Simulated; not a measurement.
The reference is HgF2 in the fluorite structure (space group Fm-3m, No. 225; a = 5.5388 Å).

All numbers come from DFT with PBEsol, PAW potentials and a 420 eV plane-wave cutoff, no SOC.

For the base:

```
Quantity    Result
--------  --------
Pressure  0.01 GPa
```

Modification: the cell is scaled by 1.0250 in all directions; the atoms relax in the strained cell.

Question: Predict the new pressure.

Answer: The pressure drops by 6.23 GPa (0.01 GPa → -6.22 GPa).

Question: What does the calculation give for the energy relative to the base after the change?

Answer: The energy increases by 23 meV/atom.

No phonon test of stability was made.
